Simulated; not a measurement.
# BN: response to strain

Start from BN in the zinc blende structure (space group F-43m, No. 216; a = 3.624 Å). Axes: x, y, z lie along the cube axes.

Strains are applied to the cell and any free atomic positions relax; under stress the whole cell relaxes.

All numbers come from DFT with PBE, PAW potentials and a 420 eV plane-wave cutoff, no spin-orbit coupling, earlier PAW set.

Candidates:
(a) isotropic strain −5.06 %
(b) uniaxial strain ε_xx = +3.43 %
(c) isotropic strain −4.00 %
(d) uniaxial stress, 2 GPa tension along z
(e) isotropic strain −1.83 %

Notes on the quantities. energy relative to the base: free energy F.

Q: Order them by energy relative to the base, highest first.

A: (a) isotropic strain −5.06 % (+182 meV/atom), (c) isotropic strain −4.00 % (+111 meV/atom), (e) isotropic strain −1.83 % (+22 meV/atom), (b) uniaxial strain ε_xx = +3.43 % (+17 meV/atom), (d) uniaxial stress, 2 GPa tension along z (+0.1 meV/atom)

Beyond what the load breaks, stability against distortions was not tested.
